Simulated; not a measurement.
Start from AlN in the rock salt structure (space group Fm-3m, No. 225; a = 4.0452 Å; a model cell, its experimental status unchecked).

Modification: a hydrostatic pressure of 7.5 GPa.

Levels (PAW): PBEsol (420 eV, without spin-orbit coupling); HSE06 (420 eV, scalar-relativistic without spin-orbit coupling).

The geometry is relaxed with PBEsol.

| Property | Value |
|---|---|
| PBEsol band gap | 4.81 eV |

Q: Predict the band gap from HSE06.

A: The band gap goes up by 1.506 eV (4.81 eV → 6.31 eV).

Single points use the geometry relaxed with PBEsol. The hybrid gap comes from the SCF mesh plus the semilocal run's edge points and a few special points and is an upper bound. Load acts through the strain it causes; cell and atoms are relaxed under it. No phonon test of stability was made. No other phases were tried under pressure. The base started in Pnma and relaxed to Fm-3m at this level. This is not the structure that AlN has at room temperature and ambient pressure.
